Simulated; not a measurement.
zinc blende GaP, (110) cell, strained to Si (held in plane at the lattice of Si): strain -0.63 and -0.70 % in plane, +0.36 % along the normal after relaxing.

```yaml
crystal:
  lattice:
    - [3.86904, 0.00000, 0.00000]
    - [0.00000, 5.46735, 0.00000]
    - [0.00000, 0.00000, 3.90763]
  atoms:
    - { symbol: Ga, position: [0.00000, 0.99932, 0.00000] }
    - { symbol: P, position: [0.50000, 0.25068, 0.00000] }
    - { symbol: Ga, position: [0.50000, 0.49932, 0.50000] }
    - { symbol: P, position: [0.00000, 0.75068, 0.50000] }
```

Methods: PBE (plane waves to 420 eV, PAW); r2SCAN (plane waves to 500 eV, PAW); PBE with spin-orbit coupling (plane waves to 420 eV, PAW); HSE06 (plane waves to 420 eV, PAW); HSE06 with spin-orbit coupling (plane waves to 420 eV, PAW). Geometries and values that name no level are of the first. Values not marked SOC have no spin–orbit coupling; PBE gaps are too small against experiment. Its k-point mesh 8×6×8, Fermi–Dirac width 0.01 eV. HSE06 ran on meshes of its own (5×4×5, 4×3×4); its edges and gaps are taken over the mesh and over extra points off it, mostly where PBE has its edges.

All levels ran on one geometry.

```tsv
level	mesh	gap (eV)	valence edge over the mean potential (eV)	conduction edge (eV)
PBE	8×6×8	1.53	3.47	5.01
r2SCAN	8×6×8	1.80	3.29	5.09
HSE06	5×4×5	___	___	___
PBE+SOC	8×6×8	1.51	3.50	5.01
HSE06+SOC	4×3×4	___	___	___
```

### Question
Fill in the missing entries.

### Answer

- HSE06, gap (eV): 2.26
- HSE06, valence edge over the mean potential (eV): 3.04
- HSE06, conduction edge (eV): 5.30
- HSE06+SOC, gap (eV): 2.23
- HSE06+SOC, valence edge over the mean potential (eV): 3.07
- HSE06+SOC, conduction edge (eV): 5.31
